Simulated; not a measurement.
The reference is BN in the zinc blende structure (space group F-43m, No. 216; a = 3.606 Å).

Levels (PAW): PBEsol (420 eV, no SOC); r2SCAN (500 eV, no SOC).

Its gap is 4.30 eV with PBEsol and 5.01 eV with r2SCAN.

One thing is altered: Ga takes the place of B on all its sites, then cell and atoms are relaxed.

With PBEsol the gap becomes 1.70 eV.

If the r2SCAN correction stayed the same, what would the r2SCAN gap be, and what does the r2SCAN run give?

A rigid correction of +0.71 eV gives 2.41 eV. The r2SCAN run gives 2.17 eV, so the correction itself changes by -0.24 eV.

Single points use the geometry relaxed with PBEsol. No phonon test of stability was made. This is not the structure that GaN has at room temperature and ambient pressure.
